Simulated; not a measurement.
A structure of fluorite-type NiSi2 (1 1 1) on hexagonal La2O3 (0 0 1) (film strained to the substrate, started from cuts of the bulks and a machine-learned relaxation; slabs La4O8 and Ni3Si6, which can lie off the formulas) off equilibrium:

```
CELL_PARAMETERS angstrom
      3.94066     0.00000    -0.01307
      1.97033     3.41271    -0.10859
     -0.06682     0.34225    23.92976
ATOMIC_POSITIONS crystal
  La 0.43909 0.22172 0.22675
  La 0.78299 0.53605 0.09505
  O  0.10299 0.88614 0.19414
  O  0.44875 0.20420 0.11693
  O  0.13952 0.84396 0.03229
  La 0.42277 0.25648 0.50365
  La 0.75320 0.57819 0.37430
  O  0.09137 0.91679 0.46688
  O  0.42058 0.24552 0.38737
  O  0.76097 0.56627 0.28156
  O  0.44055 0.19767 0.61017
  O  0.76738 0.58162 0.55290
  Ni 0.26319 0.63728 0.67666
  Ni 0.58018 0.14277 0.80903
  Ni 0.93235 0.41733 0.93331
  Si 0.71261 0.71440 0.61948
  Si 0.60463 0.01897 0.71709
  Si 0.23813 0.76344 0.77072
  Si 0.91128 0.44891 0.83907
  Si 0.58673 0.08410 0.90385
  Si 0.19660 0.79652 0.96381
```

Method: PBE (plane waves to 420 eV, PAW). No spin–orbit coupling; the runs are not spin-polarised. Its k-point mesh 9×9×1, Fermi–Dirac width 0.05 eV.

### Question
What forces act on the atoms (eV/Å, in the order given), and what is the pressure?

### Answer
```
atom      Fx      Fy      Fz
----  ------  ------  ------
La1   -0.037   0.029   0.564
La2    0.053  -0.050   0.410
O3     0.023  -0.026  -0.330
O4     0.038  -0.038  -0.423
O5     0.169  -0.142  -0.527
La6    0.022  -0.009  -0.960
La7    0.035  -0.025  -0.150
O8     0.018   0.015   0.503
O9     0.010  -0.006   0.000
O10    0.027  -0.023  -0.075
O11    0.054   0.777   0.418
O12   -0.041   0.019   0.679
Ni13  -0.026  -0.830   0.121
Ni14  -0.262  -0.524   0.113
Ni15  -0.618   0.506  -1.001
Si16  -0.088   0.581  -0.827
Si17  -0.079  -0.199  -1.002
Si18   0.123   0.071   0.418
Si19   0.230   0.146  -0.229
Si20  -0.126   0.266   1.067
Si21   0.476  -0.541   1.231
```

Pressure: -0.11 GPa.
